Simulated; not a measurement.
Base system: Li$_{2}$Se in the anti-fluorite structure (space group Fm-3m, No. 225; a = 6.006 Å). Axes: x, y, z lie along the cube axes.

The change: biaxial strain −0.83 %, plane normal [111], relaxed out of plane (Cartesian); in-plane vectors clamped, the third vector and the atoms free.

All numbers come from PBE, spin-orbit coupling left out.

Give the band edges at the high-symmetry points of the new zone, measured from its valence-band maximum.


```tsv
point	valence edge (eV)	conduction edge (eV)
Γ	0.00	3.41
T	-0.52	5.16
H₂	-1.80	5.15
H₀	-1.80	5.15
L	-0.55	5.13
S₀	-1.22	4.10
S₂	-1.22	4.10
F	-1.44	2.95
```

The gap is 2.95 eV, indirect, Γ → F.

Stability against distortions was not tested. k-point labels follow each cell's own Brillouin zone.
